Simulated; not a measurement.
Subject: the strain energy of GaN, cell A over cell B. The value is E(A) − E(B), in meV per atom.

A: GaN (wurtzite, P6₃mc), 4 atoms in the cell, k-point mesh 12×12×8 on the run's own vectors.
```
CELL_PARAMETERS angstrom
      3.21842     0.00000     0.00000
     -1.60921     2.78723     0.00000
      0.00000     0.00000     5.24318
ATOMIC_POSITIONS crystal
  Ga 0.66667 0.33333 0.49913
  Ga 0.33333 0.66667 0.99913
  N  0.66667 0.33333 0.87587
  N  0.33333 0.66667 0.37587
```

B: GaN (wurtzite, P6₃mc), 4 atoms in the cell, strained: lattice held at the given values, k-point mesh 11×11×6 on the run's own vectors.
```xyz
4
Lattice="3.1889 0.0000 0.0000 -1.5945 2.7617 0.0000 0.0000 0.0000 5.1924" Properties=species:S:1:pos:R:3 pbc="T T T"
Ga     1.5945     0.9206     2.5914
Ga     0.0000     1.8411     5.1876
N      1.5945     0.9206     4.5481
N      0.0000     1.8411     1.9519
```

Plane-wave PAW calculations with the program, its default PAW set, cutoff 420 eV, 500 eV for r2SCAN. The structures are at rest with PBE, within the held lattices; other levels are single points on them. HSE06 runs on coarser k-point meshes, mended by the PBE difference between the two meshes. Neutral cells; Fermi-Dirac smearing of at most 0.05 eV in the solids, energies taken to zero width. The lattices are those relaxed with PBE or held as stated, so at other levels the solids can be strained, which adds to the spread. A dispersion term (D3(BJ), or D4 for r2SCAN) was computed beside these levels and is taken off wherever the name lacks it. No zero-point or thermal terms.

Task: Estimate the value that r2SCAN returns for this input.

Result: 7 meV/atom for A less B, so GaN (wurtzite, P6₃mc) (B) lies lower.

Task: What do the other levels give, and how wide is the spread?

Result: 
```json
[
 {"Method": "PBE", "value (meV/atom)": "-5", "less r2SCAN": "-12"},
 {"Method": "HSE06", "value (meV/atom)": "8", "less r2SCAN": "1"}
]
```

The levels span 13 meV/atom, from PBE (-5) to HSE06 (8). They disagree on the sign.
